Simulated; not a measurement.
Start of a relaxation of Mg-slab on WSe2 (a run towards one local minimum of the spacing) (WSe2 trigonal-prismatic (1H); facing atoms over hollows or bridges; layers strained to one cell):

```xyz
7
Lattice="3.2855 0.0000 0.0000 -1.6427 2.8453 0.0000 0.0000 0.0000 31.9400" Properties=species:S:1:pos:R:3 pbc="T T T"
Se     1.6427     0.9484     9.0000
W      0.0000     1.8969    10.6800
Se     1.6427     0.9484    12.3600
Mg     0.0000     0.0000    15.2600
Mg     1.6427     0.9484    17.8200
Mg     0.0000     0.0000    20.3800
Mg     1.6427     0.9484    22.9400
```

Calculation: PBE+D3(BJ) (plane waves to 420 eV, PAW). Scalar-relativistic, without spin–orbit coupling. Its k-point mesh 15×15×1, Fermi–Dirac width 0.05 eV. A dipole correction is on.

Held fixed: the whole cell; x and y of atoms 6, 7 are held; free forces relaxed under 0.012 eV/Å.

Question: What does it relax into, and how much energy is released?

Answer: The energy falls by 0.042 eV, and the end has space group P3m1, which the start had and the run cannot lower; the largest move of an atom within the cell is 0.336 Å (Mg7).

```xyz
7
Lattice="3.2855 0.0000 0.0000 -1.6427 2.8453 0.0000 0.0000 0.0000 31.9400" Properties=species:S:1:pos:R:3 pbc="T T T"
Se     1.6427     0.9484     9.2741
W      0.0000     1.8969    10.9557
Se     1.6427     0.9484    12.6836
Mg     0.0000     0.0000    15.1931
Mg     1.6427     0.9484    17.6401
Mg     0.0000     0.0000    20.0895
Mg     1.6427     0.9484    22.6040
```
